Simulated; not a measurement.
Start of a relaxation of rock-salt MgO (1 1 0) on zinc-blende InAs (1 1 0) (film strained to the substrate, faces as cut), prepared with a machine-learned potential:

```
CELL_PARAMETERS angstrom
      4.37394     0.00000     0.03252
      4.37394     6.18568    -0.05431
     -0.53211     0.13316    25.62192
ATOMIC_POSITIONS crystal
  As 0.57192 0.11205 0.04338
  As 0.56797 0.66236 0.11886
  As 0.52849 0.20678 0.21301
  As 0.48332 0.73044 0.29282
  As 0.45214 0.24236 0.38599
  As 0.39476 0.74940 0.46342
  In 0.82043 0.91478 0.13544
  In 0.81950 0.36221 0.04303
  In 0.73132 0.98269 0.30213
  In 0.78023 0.45686 0.20915
  In 0.65153 0.99014 0.46974
  In 0.70192 0.49652 0.37906
  Mg 0.84070 0.80907 0.60882
  Mg 0.33192 0.31772 0.60812
  Mg 0.08992 0.05667 0.55704
  Mg 0.58330 0.56253 0.55509
  Mg 0.33986 0.31792 0.72597
  Mg 0.83903 0.81873 0.72619
  Mg 0.58803 0.56583 0.66937
  Mg 0.08770 0.06607 0.66968
  Mg 0.84017 0.82614 0.84214
  Mg 0.33918 0.32691 0.84100
  Mg 0.08915 0.07285 0.78506
  Mg 0.58959 0.57236 0.78499
  Mg 0.34090 0.33473 0.95227
  Mg 0.83229 0.84312 0.95838
  Mg 0.57931 0.59178 0.90268
  Mg 0.09207 0.07896 0.90256
  O  0.58419 0.06231 0.55462
  O  0.08391 0.56225 0.55829
  O  0.33469 0.81520 0.61096
  O  0.83912 0.31075 0.60977
  O  0.08839 0.56553 0.67035
  O  0.58748 0.06621 0.66824
  O  0.83934 0.31840 0.72615
  O  0.33905 0.81871 0.72613
  O  0.58953 0.07234 0.78390
  O  0.08949 0.57240 0.78449
  O  0.34054 0.82562 0.84047
  O  0.84025 0.32593 0.84197
  O  0.08811 0.58275 0.90051
  O  0.58591 0.08480 0.89960
  O  0.83275 0.34283 0.95494
  O  0.33803 0.83684 0.95395
```

These are PBE (plane waves to 420 eV, PAW) values and carry that method's errors. Spin–orbit coupling is left out; the runs are not spin-polarised. Its k-point mesh 7×4×1, Fermi–Dirac width 0.05 eV.

Held fixed: cell quantities a, b, gamma; free forces relaxed under 0.04 eV/Å.

Problem. What does it relax into, and how much energy is released?

Solution. The energy falls by 0.535 eV, and the end has space group P1.

```
CELL_PARAMETERS angstrom
      4.37365     0.00071     0.05969
      4.37523     6.18247    -0.17702
     -0.37328    -0.48715    25.67470
ATOMIC_POSITIONS crystal
  As 0.54428 0.12802 0.04445
  As 0.50234 0.66989 0.12370
  As 0.47677 0.19499 0.21503
  As 0.45635 0.71501 0.29520
  As 0.43582 0.23531 0.38650
  As 0.43706 0.73295 0.46589
  In 0.75462 0.91770 0.13184
  In 0.81405 0.35833 0.04546
  In 0.70532 0.96610 0.30075
  In 0.72829 0.44349 0.20969
  In 0.70742 0.96260 0.46492
  In 0.69176 0.47942 0.37869
  Mg 0.88628 0.78433 0.60792
  Mg 0.37625 0.29435 0.60692
  Mg 0.15053 0.01984 0.55776
  Mg 0.63816 0.53223 0.55527
  Mg 0.35274 0.31835 0.72544
  Mg 0.85279 0.81830 0.72564
  Mg 0.61579 0.55506 0.66923
  Mg 0.11625 0.05460 0.66924
  Mg 0.82495 0.84667 0.84137
  Mg 0.32490 0.34673 0.84114
  Mg 0.08893 0.08242 0.78481
  Mg 0.58803 0.58333 0.78511
  Mg 0.30625 0.36601 0.95259
  Mg 0.79218 0.88006 0.95536
  Mg 0.55456 0.61739 0.90361
  Mg 0.06557 0.10640 0.90255
  O  0.63818 0.03226 0.55114
  O  0.14270 0.52770 0.55749
  O  0.37803 0.79259 0.61043
  O  0.88494 0.28570 0.60781
  O  0.11639 0.55448 0.66986
  O  0.61639 0.05447 0.66707
  O  0.85306 0.31806 0.72601
  O  0.35221 0.81890 0.72598
  O  0.58804 0.08333 0.78391
  O  0.08907 0.58230 0.78503
  O  0.32518 0.84646 0.84080
  O  0.82459 0.34702 0.84320
  O  0.06362 0.60828 0.90278
  O  0.55852 0.11338 0.89991
  O  0.79029 0.38185 0.95907
  O  0.29794 0.87419 0.95317
```
